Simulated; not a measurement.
The reference is AlRh in the CsCl type structure (space group Pm-3m, No. 221; a = 2.9725 Å; a cell from a computed database, its experimental status unchecked; relaxed with 0.1 eV smearing). Axes: x, y, z lie along the cube axes.

Structures relaxed with plane-wave PAW DFT at the PBEsol level (unnamed code 420 eV), no SOC.

Base:

Simulated powder pattern, Mo Kα, λ = 0.71073 Å (kinematic, ideal powder, no thermal factors, no anomalous dispersion; the 10 strongest lines at most, above 2 %, up to 2θ = 40°):

```csv
2θ (°),I/Imax (%),hkl
13.73,45,(100)
19.47,100,(110)
23.90,13,(111)
27.67,18,(200)
31.01,17,(210)
34.06,36,(211)
39.53,11,(220)
```

After one change:

Simulated powder pattern, Mo Kα, λ = 0.71073 Å (kinematic, ideal powder, no thermal factors, no anomalous dispersion; the 10 strongest lines at most, above 2 %, up to 2θ = 40°):

```
2θ (°)  I/Imax (%)
------  ----------
13.55           23
13.73           44
19.34          100
19.47           49
23.80           19
27.30          9.0
27.67           17
33.75           18
33.98           36
39.26           11
```

**Question.** Which change produced these results?
A. uniaxial strain ε_zz = +1.31 %
B. uniaxial stress, 0.5 GPa compression along z
C. biaxial strain +4.49 %, plane normal [110], relaxed out of plane
D. isotropic strain −3.20 %

**Answer.** A, uniaxial strain ε_zz = +1.31 %. Its volume per atom is 13.30 Å³ against 13.13 Å³, and its space group is P4/mmm (No. 123).

Beyond what the load breaks, stability against distortions was not tested. All final runs are without spin polarisation.
